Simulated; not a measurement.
The parent structure is TiC in the rock salt structure (space group Fm-3m, No. 225; a = 4.333 Å; relaxed with 0.1 eV smearing). Axes: x, y, z lie along the cube axes.

Method: PBE, PAW, cutoff 420 eV, no spin-orbit coupling.

Modification: uniaxial strain ε_xx = +3.52 %, all other strain components held at zero; the atoms relax in the strained cell.

Q: Predict the stress tensor and what it implies for the stiffness.

A: Stress of the strained cell less that of the base (GPa, compression positive):
```
  -14.7     0.0     0.0
    0.0    -4.0     0.0
    0.0     0.0    -4.0
```

Then −Δσ_ii/ε with ε = 0.0352 gives secant stiffness values (nonlinear terms included at this strain): C11 ≈ 417 GPa, C12 ≈ 113 GPa and C13 ≈ 113 GPa.

As a check, the harmonic strain energy −½ V₀ Δσ:ε is 16 meV/atom; the computed energy rise is 18 meV/atom.

No phonon test of stability was made. The final runs are not spin-polarised.
